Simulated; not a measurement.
## A self-consistent single point of TlI (Cm, 4 atoms in the cell) with the unnamed code

Method of the run: PBEsol, default PAW files made with PBE (plane waves; the unnamed code).

Input as run:

Unnamed-code input:
```yaml
# TlI
crystal:
  lattice:
    - [2.34475800, -6.56371700, 0.00000000]
    - [2.34475800, 6.56371700, 0.00000000]
    - [0.00000000, 0.00000000, 5.25939100]
  atoms:
    - { symbol: Tl, position: [0.39154000, 0.60846000, 0.75950700] }
    - { symbol: Tl, position: [0.60846000, 0.39154000, 0.25000000] }
    - { symbol: I, position: [0.13601000, 0.86399000, 0.75000000] }
    - { symbol: I, position: [0.86399000, 0.13601000, 0.25000000] }
basis:
  ecutwfc: 420.0
kpoints:
  mp_grid: { grid: [5, 5, 4] }
hamiltonian:
  xc: pbesol
  pseudopotentials: { kind: paw }
scf:
  occupations: { method: fixed }
output:
  forces: true
  eigenvalues: true
  stress: true
```

Output (repeated stretches shortened):

```
WARN dft: RAYON_NUM_THREADS=1 ignored (pool sized by the plan → 1); use --threads N
Pseudopotentials: kind: paw
Pseudopotential: Tl, paw, valence charge 13
Pseudopotential: I, paw, valence charge 17
Crystal: 4 atoms, lattice volume = 161.888 Å³
Basis set: ecut = 420 eV, 3163 PW (Γ), exchange–correlation on 96×96×72 points (8 copies of the dense FFT grid, shifted against one another)
Bands: 36, of which v1, the nominal top of the filled ones, is band 30 counted from 1 (29 counted from 0)
Symmetry: 2 space group operations
Space group: Cm (ITA 8), of the structure as read, at distance tolerance 5.5e-5 Å
k-points: 33 of 100 (time reversal used)
PAW frozen core: Tl, regenerated for the run's functional, and the local potential with it
PAW frozen core: I, regenerated for the run's functional, and the local potential with it
Initial density: superposition of atomic densities (neutral atoms: chi_scale 0, normalization atom), corrected by the library's trained network
Initial wavefunctions: pseudopotential atomic-orbital guess
Eigensolver: davidson
Functional: x = pbesol(κ = 0.804, μ = 0.12345679012345678), c = pbesol(β = 0.046)
SCF iter   1: F=—  HF=-37458.218923 eV  |F-HF|=—  |Δ(HF+E_count)|=         —  Δρ=2.14e-3  dr2=1.35e-2  ethr=1.77e-3  ⟨swp⟩=5.6  Hψ=4019  notcnv=0  defer=125
all-band conjugate gradients solve this SCF's bands
preconditioner: auto → Resta (q_TF=auto, 2.312 Å⁻¹)
SCF iter   2: F=—  HF=-37458.211657 eV  |F-HF|=—  |Δ(HF+E_count)|=   7.27e-3  Δρ=1.12e-3  dr2=3.13e-3  ethr=2.24e-5  ⟨swp⟩=2.9  Hψ=2181  notcnv=0  defer=131
SCF iter   3: F=—  HF=-37458.211347 eV  |F-HF|=—  |Δ(HF+E_count)|=   3.10e-4  Δρ=2.88e-4  dr2=1.45e-4  ethr=5.22e-6  ⟨swp⟩=3.0  Hψ=2454  notcnv=0  defer=132
SCF iter   4: F=—  HF=-37458.211311 eV  |F-HF|=—  |Δ(HF+E_count)|=   3.67e-5  Δρ=1.16e-4  dr2=2.99e-5  ethr=2.42e-7  ⟨swp⟩=2.0  Hψ=2123  notcnv=0  defer=132
SCF iter   5: F=—  HF=-37458.211315 eV  |F-HF|=—  |Δ(HF+E_count)|=   4.13e-6  Δρ=4.39e-5  dr2=3.87e-6  ethr=4.99e-8  ⟨swp⟩=2.0  Hψ=1397  notcnv=0  defer=119
SCF iter   6: F=—  HF=-37458.211317 eV  |F-HF|=—  |Δ(HF+E_count)|=   2.45e-6  Δρ=9.63e-6  dr2=2.07e-7  ethr=6.45e-9  ⟨swp⟩=2.0  Hψ=1397  notcnv=0  defer=122
SCF iter   7: F=-37458.211317 eV  HF=-37458.211317 eV  |F-HF|=3.99e-9  |Δ(HF+E_count)|=   1.36e-7  Δρ=1.78e-6  dr2=8.20e-9  ethr=1.67e-10  ⟨swp⟩=12.8  Hψ=6628  notcnv=0
SCF 1 converged in 7 iterations: F = -37458.211317 eV  dr2 = 8.20e-9
SCF converged after 7 iterations
Free energy (F): -37458.211317 eV
Harris-Foulkes:  -37458.211317 eV  (|F-HF|=3.99e-9)
Internal energy: -37458.211317 eV  (E = F + TS)
E sigma→0 (E₀):  -37458.211317 eV
Fermi energy:    4.908924 eV
--- Per-component energies (eV) ---
  E_band       = -853.131603
  E_kinetic    = 1039.491482
  E_local      = -6136.782383  (includes V_loc(G=0)·N_el)
  E_nonlocal   = 461.828141
  E_hartree    = 2848.200140
  E_xc         = -710.873071
  E_vxc        = -539.213163  (∫ρ·V_xc dr)
  E_paw        = -29504.055254  (= ΣΔE_a)
  E_vpaw       = -1374.860578  (= ΣTr[D̂ρ^β])
  E_aug_tail   = 0.000083  (compensation charges beyond the density's cutoff)
  E_ewald      = -5456.921270
  E_core_change = 0.900814  (= ΣΔE_core)
  E_smearing   = -0.000000  (= −TS)
  E_closure    = -0.000000  (closes the sum)
  Σ components = -37458.211317   (vs F -37458.211317, Δ=0.00e0)
--- Forces (eV/Å), atoms counted from 1 ---
  atom   1  Tl     0.00000000     0.06445883    -0.02373715
  atom   2  Tl    -0.00000000    -0.06488904     0.00908122
  atom   3  I     -0.00000000     0.00834846    -0.00078697
  atom   4  I      0.00000000    -0.00792048     0.01544586
  max |Σ_I F_I| component: 2.95e-6 eV/Å
--- Stress (GPa, compression-positive) ---
       -1.348234      -0.000000       0.000000
       -0.000000      -1.335382      -0.002027
        0.000000      -0.002027      -1.448020
  P = ⅓ Tr σ = -1.3772 GPa (-13.772 kbar)
  The stress holds the Pulay correction. Without it, at fixed plane waves, as pw.x and ABINIT print it: P = -1.4011 GPa
--- Band table (eV; the first three rows and the last of 33) ---
  k-point 0: bands = ["-38.6688", "-38.6675", "-38.6672", "-38.6668", "-38.6658", "-38.6652", "-38.6623", "-38.6619", "-38.6604", "-38.6600", "-6.6300", "-6.3468", "-5.1510", "-5.1183", "-5.0807", "-5.0720", "-5.0717", "-5.0566", "-5.0501", [...]
  k-point 1: bands = ["-38.6688", "-38.6675", "-38.6672", "-38.6668", "-38.6658", "-38.6652", "-38.6623", "-38.6619", "-38.6604", "-38.6600", "-6.5412", "-6.3359", "-5.1415", "-5.1170", "-5.0930", "-5.0855", "-5.0650", "-5.0515", "-5.0498", [...]
  k-point 2: bands = ["-38.6688", "-38.6675", "-38.6672", "-38.6668", "-38.6658", "-38.6652", "-38.6623", "-38.6619", "-38.6604", "-38.6600", "-6.3870", "-6.3839", "-5.1270", "-5.1163", "-5.1007", "-5.0980", "-5.0494", "-5.0487", "-5.0437", [...]
  k-point 32: bands = ["-38.6688", "-38.6675", "-38.6672", "-38.6668", "-38.6658", "-38.6652", "-38.6623", "-38.6619", "-38.6604", "-38.6600", "-6.4372", "-6.3731", "-5.1413", "-5.1075", "-5.0905", "-5.0893", "-5.0816", "-5.0589", "-5.0570", [...]
```

The run converged in 7 iterations.

The starting cell comes from a database of computed structures (which also holds hypothetical and non-ambient phases and stackings), without a prior relaxation at this level. Its lattice was rescaled by up to half a per cent. One atom was moved a little off its site on purpose. Spin-orbit coupling is off. The unnamed code's pressure includes its estimate of the finite-basis (Pulay) stress. Another mesh or the band path of this cell gives a smaller gap, so this value is not converged in the mesh.
